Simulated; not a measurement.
System: antifluorite Na₂O. Method: rVV10 (PAW).

Run with plane-wave cutoff 520 eV, 10×10×10 k mesh, Fermi–Dirac smearing 0.01 eV, scalar-relativistic PAW data made under PBE.

The direct gap at Γ against volume; x = 100 ln(V/14.257 Å³). One gap is withheld.

| V (Å³/atom) | x | gap (eV) |
|---|---|---|
| 13.401 | -6.19 | 2.107 |
| 13.687 | -4.08 | 2.022 |
| 13.972 | -2.02 | 1.942 |
| 14.257 | 0.00 | 1.865 |
| 14.542 | 1.98 | 1.792 |
| 14.827 | 3.92 | 1.722 |
| 15.112 | 5.82 | ? |

### Question
Fit a straight line to the rows shown, give the volume deformation potential and predict the withheld gap.

### Answer
Means of the 6 rows: x̄ = -1.065, ȳ = 1.9083 eV. Σ(x − x̄)(y − ȳ) = -2.7223 and Σ(x − x̄)² = 71.524, so the slope is -0.0381 eV per unit of x, and dE_g/d ln V = -3.8 eV. At x = 5.82: 1.9083 + (-0.0381) × (5.82 − (-1.065)) = 1.646 eV. The run gives 1.655 eV, 0.009 eV above the line, as the curve bends the same way over all rows.

The program is a quantum-chemistry and plane-wave code.
